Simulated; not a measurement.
SiO2 under load (space group P4_2/mnm), the program with PBEsol, rigid bands. Condition of this run: biaxial strain xx = yy = -1.5 %, z clamped. Band gap 5.79 eV, N_c = 7.97e18 cm⁻³ and N_v = 3.46e19 cm⁻³ at 300 K, conductivity masses along y (a = (4.13, 0.00, 0.00) Å; b = (0.00, 4.13, 0.00) Å; c = (0.00, 0.00, 2.68) Å) of 0.523 mₑ (electrons) and 1.09 mₑ (holes). Take k_BT = 0.02585 eV.

Question: A film of it is 5 nm thick, with its normal along the direction named. Estimate the confinement energies in an infinite well.

Answer: ħ²π²/(2m t²) = 0.376 eV·nm²/(m/mₑ × t²) gives 28.8 meV for electrons and 13.8 meV for holes, so the gap would widen to about 5.83 eV. Finite barriers and nonparabolic bands lower this, and with several valleys or bands the heaviest mass along the normal sets the lowest level, not this average.

Question: Find the intrinsic carrier density and the intrinsic Fermi level.

Answer: n_i = √(N_c N_v) exp(−E_g/2k_BT) = 1.66e19 × exp(−5.79/(2 × 0.02585)) = 3.8e-30 cm⁻³. The level lies (k_BT/2) ln(N_v/N_c) = 19 meV from mid-gap (positive towards the conduction band). Each 0.1 eV added to the gap lowers n_i by a factor of 6.9.

Question: What thermal injection velocity √(2k_BT/πm) limits a ballistic channel along the direction named?

Answer: 7.44e6 cm/s for electrons and 5.15e6 cm/s for holes, a ratio of √(m_h/m_e) = 1.44, for dilute carriers.

Rigid bands with the computed gap; masses take one relaxation time for all states. Spin-orbit coupling is left out; where it splits the top of the valence band, N_v and the p-type Seebeck coefficient come out somewhat high without it.
